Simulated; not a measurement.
GaAs in the zinc blende type, held in plane at the (110) lattices named and relaxed along the normal at PBE; compressive side. Left out are strains over 5 %, unequal in-plane strains and gaps under 0.1 eV.

These are PBE (plane waves to 420 eV, PAW) values and carry that method's errors. Spin–orbit coupling is left out; PBE gaps are too small against experiment.

```csv
in-plane lattice of,in-plane strain (%),PBE gap (eV)
Si,-4.770,0.30
GaP,-4.160,0.31
AlP,-4.130,0.31
GaAs -2 %,-1.970,0.28
BeTe,-1.420,0.25
AlAs,-0.2800,0.18
```

Question: Does y = a + b x describe these rows, with x the second column and y the third?

Answer: Poorly. Fitted to all rows but the one at x = -4.160, it gives a = 0.202 and b = -0.0247 and misses them by 0.021 (root mean square), 16 % of their range.
